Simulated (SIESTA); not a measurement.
Worked example: self-consistent single point of SrAg5 (P6/mmm, 6 atoms in the cell) in SIESTA.

Level of theory: GGA PBEsol with spin-orbit coupling, numerical atomic orbitals DZP, PseudoDojo PBEsol fully relativistic norm-conserving potentials (rewritten from UPF to PSML) run with SIESTA.

```xyz
6
Lattice="5.7104 0.0000 0.0000 -2.8552 4.9454 0.0000 0.0000 0.0000 4.6049" Properties=species:S:1:pos:R:3 pbc="T T T"
Sr     0.0000     0.0000     0.0000
Ag     2.8552     1.6485     0.0000
Ag     0.0000     3.2969     0.0000
Ag     2.8552     0.0000     2.3024
Ag     1.4276     2.4727     2.3024
Ag    -1.4276     2.4727     2.3024
```

Reference input (self-consistent single point, DFT, GGA PBEsol, numerical atomic orbitals DZP, PseudoDojo PBEsol standard norm-conserving potentials (rewritten from UPF to PSML)): XC.functional = GGA; XC.authors = PBEsol; potentials = PseudoDojo PBEsol standard; PAO.BasisSize = DZP; PAO.EnergyShift = 0.01 Ry; MeshCutoff = 350 Ry; kgrid.MonkhorstPack = 5 5 5; OccupationFunction = FD; ElectronicTemperature = 580.23 K; MaxSCFIterations = 150; SCF.Mixer.Method = Pulay; SCF.Mixer.Weight = 0.2. This run's input differs from it in these lines:

```diff
@@ -1,2 +1,2 @@
-# files in the folder: Sr.psml Ag.psml (PseudoDojo PBEsol standard)
+# files in the folder: Sr.psml Ag.psml (PseudoDojo PBEsol fully relativistic)
 SystemName  SrAg5
@@ -38,2 +38,11 @@
 ElectronicTemperature        580.23 K
+Spin                         spin-orbit
+%block DM.InitSpin
+  1 0.00 0.00 0.00
+  2 0.00 0.00 0.00
+  3 0.00 0.00 0.00
+  4 0.00 0.00 0.00
+  5 0.00 0.00 0.00
+  6 0.00 0.00 0.00
+%endblock DM.InitSpin
```

Output (repeated stretches shortened):

```
        iscf     Eharris(eV)        E_KS(eV)     FreeEng(eV)     dDmax    Ef(eV) dHmax(eV)
   scf:    1   -21865.167166   -21957.608947   -21957.636617  1.719238 -0.770457 18.808358
     spin moment: {S} , |S| = {   -0.00000    0.00000   -0.00000 }     0.00000
   scf:    2   -22013.284324   -21991.931881   -21991.958939  0.918273 -2.064727  6.374313
     spin moment: {S} , |S| = {    0.00000    0.00000   -0.00000 }     0.00000
   scf:    3   -21997.241818   -21995.271816   -21995.297998  0.196467 -2.440363  1.567818
     spin moment: {S} , |S| = {    0.00000   -0.00000    0.00000 }     0.00000
   [... lines left out ...]
     spin moment: {S} , |S| = {   -0.00000    0.00000    0.00000 }     0.00000
   scf:    8   -21995.465585   -21995.466355   -21995.491981  0.002215 -2.525594  0.013933
     spin moment: {S} , |S| = {   -0.00000    0.00000    0.00000 }     0.00000
   scf:    9   -21995.466363   -21995.466350   -21995.491987  0.000201 -2.527022  0.004317
     spin moment: {S} , |S| = {   -0.00000   -0.00000    0.00000 }     0.00000
   scf:   10   -21995.466455   -21995.466356   -21995.491988  0.000094 -2.527337  0.000206
     spin moment: {S} , |S| = {    0.00000    0.00000    0.00000 }     0.00000
SCF Convergence by DM+H criterion
max |DM_out - DM_in|         :     0.0000940567
max |H_out - H_in|      (eV) :     0.0002058684
SCF cycle converged after 10 iterations

Using DM_out to compute the final energy and forces

siesta: E_KS(eV) =           -21995.4664

siesta: E_KS - E_eggbox =    -21995.4664

siesta: Atomic forces (eV/Ang):
     1    0.000000   -0.000000    0.000000
     2   -0.000001    0.000001    0.000000
     3    0.000001   -0.000001    0.000000
     4   -0.000000    0.000000   -0.000000
     5   -0.000000    0.000000   -0.000000
     6    0.000000    0.000000   -0.000000
   Tot   -0.000000    0.000000   -0.000000
   Max    0.000001
   Res    0.000000    sqrt( Sum f_i^2 / 3N )
   Max    0.000001    constrained

   [... lines left out ...]
siesta: FreeEng =    -21995.491988
   [... lines left out ...]
siesta:     0.018019    0.000063   -0.000000
siesta:     0.000063    0.018092    0.000000
siesta:    -0.000000    0.000000    0.033421

siesta: Cell volume =        130.044360 Ang**3

siesta: Pressure (static):
siesta:                Solid            Molecule  Units
siesta:          -0.00025244         -0.00025244  Ry/Bohr**3
siesta:          -0.02317755         -0.02317754  eV/Ang**3
siesta:         -37.13452857        -37.13451164  kBar
```

The run converged in 10 iterations. Against the reference run the pressure goes from -2.82 to -3.71 GPa. The full log also holds: “initDM: WARNING: atom 1 has a closed-shell and cannot be polarized”.

The starting cell comes from a database of computed structures (which also holds hypothetical and non-ambient phases and stackings), without a prior relaxation at this level. Values carry the incompleteness of an atom-centred basis. With a pressure of about -4 GPa the cell is away from its equilibrium volume at this level.

Cost on one core of a shared machine: roughly 40 s.
